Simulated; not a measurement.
Consider LaBr3 in the ReO3 type structure (space group Pm-3m, No. 221; a = 5.885 Å; a hypothetical phase, not in the database extracts checked). Axes: x, y, z lie along the cube axes.

Computed with an electronic-structure code, PBE, PAW, cutoff 420 eV, without spin-orbit coupling.

A first run, uniaxial strain ε_xx = −0.83 %, gives secant values C11 ≈ 69 GPa and C12 ≈ 4.4 GPa from its stress. A second run applies biaxial strain +0.96 %, plane normal [001], relaxed out of plane.

**Question.** What does linear elasticity predict for −ε⊥/ε∥ in the second run, and what does the run give?

**Answer.** Linear elasticity: 2 C12/C11 = 0.13. The run gives 0.14; any difference comes from nonlinear terms at these strains and numerical noise.

No phonon test of stability was made.
